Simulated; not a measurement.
Pressure series in CoSn3

The reference is CoSn3 (space group Cmce, No. 64; a = 16.7575 Å, b = 6.2036 Å, c = 6.2082 Å; non-magnetic; a cell from a computed database, its experimental status unchecked).

Cell and atoms are relaxed at each pressure.

Level of theory: PBEsol, no SOC.

Notes on the quantities. enthalpy: H = E + PV relative to the base's energy.

```csv
case,enthalpy,shortest interatomic distance
base,–,2.671 Å
pressure 0.3 GPa,+0.04 eV/atom,2.670 Å
pressure 0.7 GPa,+0.09 eV/atom,2.668 Å
pressure 1.5 GPa,+0.19 eV/atom,___
```

**Question.** Fill in the withheld entries from the trend.

**Answer.** 
- pressure 1.5 GPa, shortest interatomic distance: 2.664 Å

Load acts through the strain it causes; cell and atoms are relaxed under it. Stability against distortions was not tested. Starting moments died away, wholly or in part, for the base; another magnetic solution may exist. The final runs are not spin-polarised.
